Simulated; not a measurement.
```cif
data_Cl4Cu4
_chemical_formula_sum 'Cu4 Cl4'
_space_group_name_H-M_alt 'F-43m'
_space_group_IT_number 216
_space_group_name_Hall 'F -4 2 3'
_cell_length_a 5.28995
_cell_length_b 5.28995
_cell_length_c 5.28995
_cell_angle_alpha 90.000
_cell_angle_beta 90.000
_cell_angle_gamma 90.000
loop_
_atom_site_label
_atom_site_type_symbol
_atom_site_symmetry_multiplicity
_atom_site_Wyckoff_symbol
_atom_site_fract_x
_atom_site_fract_y
_atom_site_fract_z
_atom_site_occupancy
Cu1 Cu 4 a 0.00000 0.00000 0.00000 1
Cl1 Cl 4 d 0.75000 0.75000 0.75000 1
```
(The calculation used a cell of 2 atoms; values per cell refer to that cell.)

Levels: band masses from r2SCAN, rigid bands; dielectric response from LDA.

Problem. Estimate the Fröhlich constant and the polar-limited mobility of electrons at 300 K.

Solution. electrons: mass 0.29 mₑ, α = 0.51, about 280 cm²/(V·s) by the iterated Boltzmann equation for weak coupling (ε∞ 5.6, static ε 7.3, LO 27 meV).

Model: isotropic Fröhlich coupling of one parabolic band to one effective longitudinal optical (LO) phonon, from the dielectric constants and phonon modes at the zone centre, chosen so that α equals the sum over the polar modes. Acoustic, nonpolar, intervalley and impurity scattering are left out, and they lower the mobility further; with several valleys or bands the averaged mass is a rough stand-in. Semilocal functionals tend to overestimate ε∞, which makes α low and the mobility high.
